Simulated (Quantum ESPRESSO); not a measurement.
Worked example: self-consistent single point of a sheet of SnS2 (3 atoms in the cell) in Quantum ESPRESSO.

Method: PBE, PseudoDojo stringent norm-conserving (PBE) pseudopotentials (plane waves; Quantum ESPRESSO).

```
SnS2
1.0
    3.52403     0.00000     0.00000
   -1.76201     3.05190     0.00000
    0.00000     0.00000    16.93630
Sn S
1 2
Direct
  0.00000   0.00000   0.50000
  0.33333   0.66667   0.58669
  0.66667   0.33333   0.41331
```

Reference input (self-consistent single point, DFT, PBE, plane waves, GBRV 1.5 ultrasoft (PBE) pseudopotentials): ecutwfc = 40 Ry; ecutrho = 200 Ry; occupations = smearing; smearing = fd; degauss = 0.0073499 Ry; potentials = {Sn: sn_pbe_v1.4.uspp.F.UPF, S: s_pbe_v1.4.uspp.F.UPF}; K_POINTS = automatic 9 9 1 0 0 0; conv_thr = 1e-10 Ry; mixing_beta = 0.3. This run's input differs from it in these lines:

```diff
@@ -14,4 +14,3 @@
   ntyp = 2
-  ecutwfc = 40
-  ecutrho = 200
+  ecutwfc = 105
   occupations = 'smearing'
@@ -25,4 +24,4 @@
 ATOMIC_SPECIES
-Sn   118.7100  sn_pbe_v1.4.uspp.F.UPF
-S     32.0600  s_pbe_v1.4.uspp.F.UPF
+Sn   118.7100  Sn.upf
+S     32.0600  S.upf
 ATOMIC_POSITIONS {crystal}
```

Log, with long lists cut:

```
     Self-consistent Calculation

     iteration #  1     ecut=   105.00 Ry     beta= 0.30

     Threshold (ethr) on eigenvalues was too large:
     Diagonalizing with lowered threshold

     negative rho (up, down):  6.002E-08 0.000E+00

     total energy              =    -487.21576010 Ry
     estimated scf accuracy    <       0.12973836 Ry

     iteration #  2     ecut=   105.00 Ry     beta= 0.30

     total energy              =    -487.22181842 Ry
     estimated scf accuracy    <       0.02487297 Ry

     iteration #  3     ecut=   105.00 Ry     beta= 0.30

     total energy              =    -487.22335763 Ry
     estimated scf accuracy    <       0.00448217 Ry

   [... 10 blocks of this kind left out ...]

     iteration # 14     ecut=   105.00 Ry     beta= 0.30

     total energy              =    -487.22375454 Ry
     estimated scf accuracy    <          1.1E-10 Ry

     iteration # 15     ecut=   105.00 Ry     beta= 0.30
     End of self-consistent calculation

     the Fermi energy is    -0.4666 ev

!    total energy              =    -487.22375454 Ry
     estimated scf accuracy    <          1.0E-12 Ry
     smearing contrib. (-TS)   =      -0.00000506 Ry
     internal energy E=F+TS    =    -487.22374947 Ry

     convergence has been achieved in  15 iterations

     Forces acting on atoms (cartesian axes, Ry/au):

     atom    1 type  1   force =     0.00000000    0.00000000    0.00000000
     atom    2 type  2   force =     0.00000000    0.00000000    0.03574300
     atom    3 type  2   force =    -0.00000000   -0.00000000   -0.03574300

     Total force =     0.050548     Total SCF correction =     0.000002

          total   stress  (Ry/bohr**3)                   (kbar)     P=       35.62
   0.00028259  -0.00000000  -0.00000000           41.57       -0.00       -0.00
  -0.00000000   0.00028259  -0.00000000           -0.00       41.57       -0.00
   0.00000000   0.00000000   0.00016127            0.00        0.00       23.72

   JOB DONE.
```

The run converged in 15 iterations. Against the reference run the largest force moves little (0.910 to 0.919 eV/Å) and the gap on the mesh hardly changes (1.731 to 1.736 eV).

The starting cell was generated: these elements placed on a structure prototype, without a prior relaxation; it need not be a known phase or ordering of this composition. Its lattice was rescaled in the plane by a random factor within 2.5 % of one.

Cost on one core of a shared machine: roughly 6 min.
